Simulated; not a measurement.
Output of an unnamed-code run (abridged):

```
WARN the atoms were moved onto the symmetric positions of the space group found under crystal.symmetry.tolerance 1.0e-5 (fractional …
WARN dft: RAYON_NUM_THREADS=1 ignored (pool sized by the plan → 1); use --threads N
Pseudopotentials: kind: paw
Pseudopotential: Zn, paw, valence charge 12
Crystal: 4 atoms, lattice volume = 132.831 Å³
Basis set: ecut = 420.4159175005146 eV, 2669 PW (Γ), exchange–correlation on 36×36×288 points (8 copies of the dense FFT grid, shifted against one another)
Bands: 29, of which v1, the nominal top of the filled ones, is band 24 counted from 1 (23 counted from 0)
Symmetry: 12 space group operations
Space group: P-3m1 (ITA 164), of the structure as read, at distance tolerance 5.1e-5 Å
k-points: 21 of 169
Initial density: superposition of atomic densities (neutral atoms: chi_scale 0, normalization atom), corrected by the library's trained network
Initial wavefunctions: pseudopotential atomic-orbital guess
Eigensolver: davidson
Functional: x = pbe(κ = 0.804, μ = 0.2195149727645171), c = pbe(β = 0.06672455060314922)
SCF iter   1: F=—  HF=-13275.885091 eV  |F-HF|=—  |Δ(HF+E_count)|=         —  Δρ=2.19e-3  dr2=8.53e-2  ethr=1.77e-3  ⟨swp⟩=10.0  Hψ=3576  notcnv=0
all-band conjugate gradients solve this SCF's bands
preconditioner: auto → LDOS
SCF iter   2: F=—  HF=-13275.906696 eV  |F-HF|=—  |Δ(HF+E_count)|=   2.16e-2  Δρ=4.27e-3  dr2=2.09e-1  ethr=1.78e-4  ⟨swp⟩=2.4  Hψ=1341  notcnv=0  defer=14  recentre
SCF iter   3: F=—  HF=-13275.876780 eV  |F-HF|=—  |Δ(HF+E_count)|=   2.99e-2  Δρ=4.95e-4  dr2=2.90e-3  ethr=1.78e-4  ⟨swp⟩=2.2  Hψ=1172  notcnv=0  defer=14
SCF iter   4: F=—  HF=-13275.876554 eV  |F-HF|=—  |Δ(HF+E_count)|=   2.26e-4  Δρ=3.16e-4  dr2=1.69e-4  ethr=6.04e-6  ⟨swp⟩=2.1  Hψ=1140  notcnv=0  defer=14
SCF iter   5: F=—  HF=-13275.876515 eV  |F-HF|=—  |Δ(HF+E_count)|=   3.87e-5  Δρ=8.45e-5  dr2=5.83e-6  ethr=3.52e-7  ⟨swp⟩=2.0  Hψ=1063  notcnv=0  defer=14
SCF iter   6: F=—  HF=-13275.876517 eV  |F-HF|=—  |Δ(HF+E_count)|=   1.92e-6  Δρ=3.82e-5  dr2=1.33e-6  ethr=1.21e-8  ⟨swp⟩=2.3  Hψ=1143  notcnv=0  defer=14
iter 7 met the thresholds in force, and the SCF goes on: an eigenvalue changes by 14.00 meV, over its tolerance of 10.00 meV (output.eigenvalues, Limitations)
SCF iter   7: F=-13275.876519 eV  HF=-13275.876518 eV  |F-HF|=2.43e-7  |Δ(HF+E_count)|=   1.20e-6  Δρ=1.06e-5  dr2=8.24e-8  ethr=2.08e-10  ⟨swp⟩=10.2  Hψ=4173  notcnv=0
SCF iter   8: F=-13275.876519 eV  HF=-13275.876519 eV  |F-HF|=5.05e-8  |Δ(HF+E_count)|=   2.36e-7  Δρ=3.83e-6  dr2=1.02e-8  ethr=1.72e-10  ⟨swp⟩=4.7  Hψ=3090  notcnv=0
SCF 1 converged in 8 iterations: F = -13275.876519 eV  dr2 = 1.02e-8
SCF converged after 8 iterations
an eigenvalue changed by more than its tolerance at an iteration that met the thresholds in force, so the SCF went on 1 time …
Free energy (F): -13275.876519 eV
Harris-Foulkes:  -13275.876519 eV  (|F-HF|=5.05e-8)
Internal energy: -13275.872318 eV  (E = F + TS)
E sigma→0 (E₀):  -13275.874418 eV
Entropy (-TS):   -0.004201 eV (-1.050 meV/atom)
Fermi energy:    2.764636 eV
--- Per-component energies (eV) ---
  E_band       = -187.566487
  E_kinetic    = 522.076056
  E_local      = -42348.119833  (includes V_loc(G=0)·N_el)
  E_nonlocal   = 2442.257230
  E_hartree    = 20486.100468
  E_xc         = -549.354447
  E_vxc        = -208.346243  (∫ρ·V_xc dr)
  E_paw        = -7299.519881  (= ΣΔE_a)
  E_vpaw       = -1567.635712  (= ΣTr[D̂ρ^β])
  E_aug_tail   = -0.001461  (compensation charges beyond the density's cutoff)
  E_ewald      = 13470.689550
  E_smearing   = -0.004201  (= −TS)
  E_closure    = -0.000000  (closes the sum)
  Σ components = -13275.876519   (vs F -13275.876519, Δ=0.00e0)
--- Forces (eV/Å), atoms counted from 1 ---
  atom   1  Zn    -0.00000000    -0.00000000     0.16911760
  atom   2  Zn    -0.00000000     0.00000000    -0.00505249
  atom   3  Zn    -0.00000000    -0.00000000     0.00505249
  atom   4  Zn    -0.00000000     0.00000000    -0.16911760
  max |Σ_I F_I| component: 7.40e-17 eV/Å
--- Stress (GPa, compression-positive) ---
       -1.809060      -0.000000      -0.000000
        0.000000      -1.809060       0.000000
       -0.000000       0.000000      -0.461503
  P = ⅓ Tr σ = -1.3599 GPa (-13.599 kbar)
  The stress holds the Pulay correction. Without it, at fixed plane waves, as pw.x and ABINIT print it: P = -1.4056 GPa
--- Band table (eV; the first three rows and the last of 21) ---
  k-point 0: bands = ["-7.0309", "-6.2496", "-5.6141", "-5.5325", "-4.8520", "-4.6694", "-4.6386", "-4.6386", "-4.6167", "-4.6167", "-4.5259", "-4.5259", "-4.5244", "-4.5244", "-4.2386", "-4.2386", "-4.1517", "-4.1517", "-4.0662", "-4.0662", [...]
  k-point 1: bands = ["-6.8587", "-6.0898", "-5.5046", "-5.4519", "-4.8370", "-4.6846", "-4.6596", "-4.6348", "-4.5993", "-4.5785", "-4.5473", "-4.5446", "-4.4878", "-4.4860", "-4.2842", "-4.2508", "-4.2375", "-4.1588", "-4.1216", "-4.0863", [...]
  k-point 2: bands = ["-6.3615", "-5.6558", "-5.2561", "-5.2396", "-4.8072", "-4.7337", "-4.7014", "-4.6692", "-4.5881", "-4.5742", "-4.4898", "-4.4852", "-4.4725", "-4.3860", "-4.3788", "-4.2983", "-4.2765", "-4.2217", "-4.1771", "-4.0826", [...]
  k-point 20: bands = ["-4.9501", "-4.8846", "-4.8451", "-4.7934", "-4.7735", "-4.7491", "-4.6705", "-4.6263", "-4.6027", "-4.5235", "-4.5079", "-4.4420", "-4.4262", "-4.4095", "-4.3483", "-4.2651", "-4.1840", "-4.1186", "-4.0778", "-4.0701", [...]
```

The structure:

```xyz
4
Lattice="2.6733 0.0000 0.0000 -1.3366 2.3151 0.0000 0.0000 0.0000 21.4621" Properties=species:S:1:pos:R:3 pbc="T T T"
Zn     1.3367     0.7717     9.4874
Zn     0.0000     1.5434     7.0000
Zn     1.3367     0.7717    14.4621
Zn     0.0000     1.5434    11.9747
```

### Question
What input produced this log?

### Answer
Other spellings and defaults could give the same log, and not every line can be read from it. The input that was run (DFT, PBE, plane waves, default PAW files):

Unnamed-code input:
```yaml
crystal:
  lattice:
    - [2.673300, 0.000000, 0.000000]
    - [-1.336650, 2.315146, 0.000000]
    - [0.000000, 0.000000, 21.462115]
  atoms:
    - { symbol: Zn, position_ang: [1.336651, 0.771715, 9.487414] }
    - { symbol: Zn, position_ang: [-0.000001, 1.543431, 6.999998] }
    - { symbol: Zn, position_ang: [1.336651, 0.771715, 14.462117] }
    - { symbol: Zn, position_ang: [-0.000001, 1.543431, 11.974701] }
basis:
  ecutwfc: 30.9 Ry
kpoints:
  mp_grid: { grid: [13, 13, 1] }
hamiltonian:
  xc: pbe
  pseudopotentials: { kind: paw }
scf:
  occupations: { method: gaussian, width: 0.0073 Ry }
output:
  forces: true
  eigenvalues: true
  stress: true
```

The starting cell has typed, rounded lattice constants, without a prior relaxation at this level. The slab is cut from that crystal, and its faces are unrelaxed. Its lattice was rescaled by up to half a per cent.

The unnamed code is a first-principles code.
